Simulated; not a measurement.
Electronic density of states of amorphous Ge20S40, density 2.86 g/cm³, on a 2×2×2 Γ-centred mesh with a Gaussian width of 0.1 eV; energies count from the Fermi level, whose place inside the gap is arbitrary. Cell and mesh are small, so fine structure isn't converged. Computed with PBE-D3(BJ), scalar-relativistic without spin-orbit coupling (plane waves to 420 eV, PAW). Sampling: a 2×2×2 Γ-centred mesh; Fermi-Dirac width 0.05 eV; no spin polarisation.

The cell was made by melting and quenching with the CHGNet potential and then relaxed with DFT. The hot cell started wider than the set density and was brought back towards it in steps. It is the lowest in DFT energy of 4 quenches. It is a model cell: composition and starting density were chosen by hand, and all elements were melted together. The geometry includes D3(BJ) dispersion. Its density started from a set value of 2.83 and ended at 2.86 g/cm³. Cooling (nominally 43 K/ps over its main leg) ran many orders faster than in experiment, which tends to leave more defects and strain. A cell of this size samples the disorder only roughly. Volume and shape were free in the relaxation.

```
E - EF (eV)  states/(eV atom)
-----------  ----------------
-12.00                   0.00
-11.90                   0.02
-11.80                   0.13
-11.70                   0.15
-11.60                   0.10
-11.50                   0.17
-11.40                   0.08
-11.30                   0.01
-11.20                   0.00
-11.10                   0.00
-11.00                   0.00
-10.90                   0.00
-10.80                   0.05
-10.70                   0.16
-10.60                   0.11
-10.50                   0.01
-10.40                   0.00
-10.30                   0.00
-10.20                   0.00
-10.10                   0.00
-10.00                   0.00
-9.90                    0.04
-9.80                    0.16
-9.70                    0.23
-9.60                    0.17
-9.50                    0.14
-9.40                    0.15
-9.30                    0.12
-9.20                    0.19
-9.10                    0.24
-9.00                    0.17
-8.90                    0.20
-8.80                    0.23
-8.70                    0.24
-8.60                    0.23
-8.50                    0.24
-8.40                    0.28
-8.30                    0.30
-8.20                    0.30
-8.10                    0.30
-8.00                    0.30
-7.90                    0.25
-7.80                    0.22
-7.70                    0.22
-7.60                    0.27
-7.50                    0.29
-7.40                    0.30
-7.30                    0.31
-7.20                    0.34
-7.10                    0.21
-7.00                    0.03
-6.90                    0.00
-6.80                    0.00
-6.70                    0.00
-6.60                    0.04
-6.50                    0.16
-6.40                    0.14
-6.30                    0.17
-6.20                    0.27
-6.10                    0.22
-6.00                    0.25
-5.90                    0.41
-5.80                    0.50
-5.70                    0.53
-5.60                    0.51
-5.50                    0.51
-5.40                    0.49
-5.30                    0.55
-5.20                    0.56
-5.10                    0.59
-5.00                    0.63
-4.90                    0.63
-4.80                    0.53
-4.70                    0.54
-4.60                    0.60
-4.50                    0.62
-4.40                    0.58
-4.30                    0.53
-4.20                    0.64
-4.10                    0.65
-4.00                    0.63
-3.90                    0.67
-3.80                    0.67
-3.70                    0.69
-3.60                    0.71
-3.50                    0.68
-3.40                    0.67
-3.30                    0.64
-3.20                    0.67
-3.10                    0.63
-3.00                    0.59
-2.90                    0.60
-2.80                    0.62
-2.70                    0.74
-2.60                    0.81
-2.50                    0.77
-2.40                    0.73
-2.30                    0.87
-2.20                    0.89
-2.10                    0.83
-2.00                    0.86
-1.90                    0.83
-1.80                    0.72
-1.70                    0.60
-1.60                    0.55
-1.50                    0.53
-1.40                    0.48
-1.30                    0.49
-1.20                    0.50
-1.10                    0.42
-1.00                    0.30
-0.90                    0.27
-0.80                    0.18
-0.70                    0.19
-0.60                    0.12
-0.50                    0.15
-0.40                    0.13
-0.30                    0.03
-0.20                    0.00
-0.10                    0.00
0.00                     0.00
0.10                     0.00
0.20                     0.00
0.30                     0.02
0.40                     0.15
0.50                     0.27
0.60                     0.23
0.70                     0.20
0.80                     0.28
0.90                     0.31
1.00                     0.33
1.10                     0.40
1.20                     0.48
1.30                     0.57
1.40                     0.50
1.50                     0.45
1.60                     0.48
1.70                     0.39
1.80                     0.36
1.90                     0.45
2.00                     0.40
2.10                     0.40
2.20                     0.47
2.30                     0.44
2.40                     0.42
2.50                     0.45
2.60                     0.57
2.70                     0.64
2.80                     0.64
2.90                     0.59
3.00                     0.55
3.10                     0.60
```

The gap on this mesh is 0.82 eV; the broadening fills part of it in the curve.
